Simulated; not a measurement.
Step 5 of a relaxation of a melt-quenched model of amorphous silicon carbide (Si24C40). It is a model cell: composition and starting density were chosen by hand, and all elements were melted together.

```xyz
64
Lattice="8.6086 0.0000 0.0000 0.0000 8.6086 0.0000 0.0000 0.0000 8.6086" Properties=species:S:1:pos:R:3 pbc="T T T"
Si     6.1901     4.3813     3.4679
Si     3.6702     1.7676     8.2751
Si     4.5292     3.5939     0.9237
Si     2.6776     1.7735     3.8059
Si     6.7292     8.4991     2.6103
Si     3.5987     6.4890     0.0688
Si     3.4798     6.3936     4.7749
Si     1.6404     7.3363     2.9012
Si     1.6190     4.2266     1.5364
Si     5.0124     2.1377     3.6014
Si     1.8000     6.9773     6.1271
Si     5.0727     5.2341     5.8337
Si     0.7364     5.1982     7.5971
Si     8.2444     5.8537     4.9939
Si     1.0075     0.9839     1.4185
Si     5.4340     7.9979     7.6584
Si     5.6361     0.8021     5.9895
Si     1.3867     3.2980     5.6782
Si     6.5393     5.6407     8.1743
Si     7.8244     8.0542     7.5631
Si     2.2388     0.5800     6.6486
Si     0.1095     0.4651     4.7448
Si     7.3939     2.6842     6.1425
Si     3.9831     0.0248     1.7009
C      6.3987     5.8331     4.5418
C      7.7971     5.5379     1.5694
C      6.7808     2.7736     4.2328
C      0.7361     2.6028     8.2264
C      4.9516     6.2296     7.4079
C      1.7954     1.6250     8.1596
C      1.5718     1.5341     5.2169
C      7.6900     2.2635     3.1049
C      4.8666     2.3210     6.8316
C      0.4406     2.7149     1.0845
C      5.3984     1.0270     2.1604
C      4.4299     0.3325     4.7588
C      0.9036     4.4789     4.4140
C      4.1783     6.7334     1.8931
C      2.5473     4.4545     7.6377
C      6.0215     3.1230     7.3315
C      2.3895     0.4265     2.5248
C      3.8734    -0.0824     8.4817
C      8.0098     3.1224     2.0478
C      3.2828     4.7058     3.1576
C      0.6540     7.3240     4.5380
C      6.6884     6.4490     1.3198
C      2.9933     3.8864     6.4870
C      0.5169     5.6054     0.9025
C      3.1796     6.1346     2.8577
C      0.3331     8.1174     0.5000
C      7.4569     4.3973     2.2092
C      7.9110     6.1964     6.9441
C      4.7167     7.6751     4.3163
C      1.9934     3.9784     3.4316
C      4.3033     3.4657     6.0201
C      0.2236     3.4059     7.1166
C      4.5041     3.9337     2.7863
C      3.0648     4.6424     0.3587
C      0.8742     7.0402     1.1578
C      6.0366     3.8829     8.4662
C      7.5401     0.7741     6.1474
C      5.9208     7.0553     3.6600
C      8.2171     0.9180     3.0352
C      5.5896     6.5909     2.2152
```

These are PBE, scalar-relativistic without spin-orbit coupling (plane waves to 420 eV, PAW) values and carry that method's errors. Sampling: one k-point at (1/4, 1/4, 1/4); Fermi-Dirac width 0.05 eV; no spin polarisation.

### Question
Give the forces on the atoms.

### Answer

```json
[
 {"atom": "Si1", "Fx": "0.03", "Fy": "-0.04", "Fz": "0.12"},
 {"atom": "Si2", "Fx": "0.05", "Fy": "0.09", "Fz": "0.10"},
 {"atom": "Si3", "Fx": "-0.05", "Fy": "-0.01", "Fz": "0.15"},
 {"atom": "Si4", "Fx": "-0.08", "Fy": "0.03", "Fz": "0.00"},
 {"atom": "Si5", "Fx": "0.05", "Fy": "0.13", "Fz": "0.00"},
 {"atom": "Si6", "Fx": "0.04", "Fy": "-0.16", "Fz": "0.16"},
 {"atom": "Si7", "Fx": "0.00", "Fy": "-0.16", "Fz": "0.16"},
 {"atom": "Si8", "Fx": "0.13", "Fy": "-0.11", "Fz": "-0.01"},
 {"atom": "Si9", "Fx": "0.11", "Fy": "-0.08", "Fz": "0.08"},
 {"atom": "Si10", "Fx": "0.07", "Fy": "-0.39", "Fz": "-0.19"},
 {"atom": "Si11", "Fx": "0.04", "Fy": "0.10", "Fz": "-0.03"},
 {"atom": "Si12", "Fx": "0.06", "Fy": "-0.09", "Fz": "-0.20"},
 {"atom": "Si13", "Fx": "-0.07", "Fy": "-0.09", "Fz": "0.11"},
 {"atom": "Si14", "Fx": "-0.03", "Fy": "0.11", "Fz": "-0.02"},
 {"atom": "Si15", "Fx": "-0.15", "Fy": "-0.21", "Fz": "0.03"},
 {"atom": "Si16", "Fx": "0.09", "Fy": "-0.13", "Fz": "0.11"},
 {"atom": "Si17", "Fx": "-0.02", "Fy": "-0.15", "Fz": "-0.15"},
 {"atom": "Si18", "Fx": "-0.07", "Fy": "0.07", "Fz": "0.10"},
 {"atom": "Si19", "Fx": "-0.10", "Fy": "0.07", "Fz": "-0.10"},
 {"atom": "Si20", "Fx": "-0.09", "Fy": "-0.07", "Fz": "-0.15"},
 {"atom": "Si21", "Fx": "0.05", "Fy": "-0.06", "Fz": "0.05"},
 {"atom": "Si22", "Fx": "0.04", "Fy": "0.02", "Fz": "-0.04"},
 {"atom": "Si23", "Fx": "0.02", "Fy": "-0.09", "Fz": "-0.08"},
 {"atom": "Si24", "Fx": "-0.09", "Fy": "0.03", "Fz": "0.19"},
 {"atom": "C25", "Fx": "-0.04", "Fy": "-0.06", "Fz": "0.12"},
 {"atom": "C26", "Fx": "0.28", "Fy": "-0.14", "Fz": "0.01"},
 {"atom": "C27", "Fx": "0.03", "Fy": "0.02", "Fz": "0.05"},
 {"atom": "C28", "Fx": "-0.03", "Fy": "-0.02", "Fz": "0.10"},
 {"atom": "C29", "Fx": "0.05", "Fy": "-0.10", "Fz": "0.05"},
 {"atom": "C30", "Fx": "-0.10", "Fy": "-0.09", "Fz": "-0.05"},
 {"atom": "C31", "Fx": "0.08", "Fy": "0.04", "Fz": "-0.14"},
 {"atom": "C32", "Fx": "0.00", "Fy": "0.10", "Fz": "0.10"},
 {"atom": "C33", "Fx": "-0.13", "Fy": "-0.08", "Fz": "-0.32"},
 {"atom": "C34", "Fx": "0.05", "Fy": "0.17", "Fz": "-0.04"},
 {"atom": "C35", "Fx": "0.15", "Fy": "0.00", "Fz": "0.03"},
 {"atom": "C36", "Fx": "0.02", "Fy": "-0.01", "Fz": "-0.11"},
 {"atom": "C37", "Fx": "0.04", "Fy": "-0.15", "Fz": "0.02"},
 {"atom": "C38", "Fx": "-0.12", "Fy": "0.02", "Fz": "-0.06"},
 {"atom": "C39", "Fx": "-0.37", "Fy": "0.12", "Fz": "-0.03"},
 {"atom": "C40", "Fx": "0.04", "Fy": "0.05", "Fz": "0.12"},
 {"atom": "C41", "Fx": "0.05", "Fy": "0.19", "Fz": "0.01"},
 {"atom": "C42", "Fx": "-0.08", "Fy": "0.01", "Fz": "-0.20"},
 {"atom": "C43", "Fx": "-0.05", "Fy": "-0.06", "Fz": "0.10"},
 {"atom": "C44", "Fx": "-0.03", "Fy": "0.01", "Fz": "0.01"},
 {"atom": "C45", "Fx": "0.11", "Fy": "0.00", "Fz": "0.04"},
 {"atom": "C46", "Fx": "-0.32", "Fy": "0.17", "Fz": "-0.06"},
 {"atom": "C47", "Fx": "0.33", "Fy": "0.02", "Fz": "-0.05"},
 {"atom": "C48", "Fx": "-0.15", "Fy": "0.25", "Fz": "0.03"},
 {"atom": "C49", "Fx": "-0.06", "Fy": "0.08", "Fz": "-0.11"},
 {"atom": "C50", "Fx": "0.12", "Fy": "0.14", "Fz": "-0.04"},
 {"atom": "C51", "Fx": "-0.05", "Fy": "0.08", "Fz": "-0.13"},
 {"atom": "C52", "Fx": "0.09", "Fy": "0.15", "Fz": "-0.02"},
 {"atom": "C53", "Fx": "-0.04", "Fy": "0.32", "Fz": "0.10"},
 {"atom": "C54", "Fx": "-0.02", "Fy": "-0.10", "Fz": "-0.04"},
 {"atom": "C55", "Fx": "-0.15", "Fy": "0.11", "Fz": "0.59"},
 {"atom": "C56", "Fx": "0.02", "Fy": "0.03", "Fz": "-0.07"},
 {"atom": "C57", "Fx": "-0.03", "Fy": "-0.01", "Fz": "-0.22"},
 {"atom": "C58", "Fx": "0.16", "Fy": "0.15", "Fz": "-0.06"},
 {"atom": "C59", "Fx": "0.05", "Fy": "-0.04", "Fz": "0.03"},
 {"atom": "C60", "Fx": "0.06", "Fy": "-0.08", "Fz": "-0.14"},
 {"atom": "C61", "Fx": "0.00", "Fy": "0.08", "Fz": "0.02"},
 {"atom": "C62", "Fx": "0.05", "Fy": "-0.13", "Fz": "-0.10"},
 {"atom": "C63", "Fx": "-0.13", "Fy": "-0.13", "Fz": "0.02"},
 {"atom": "C64", "Fx": "0.09", "Fy": "0.08", "Fz": "0.03"}
]
```
(forces in eV/Å)
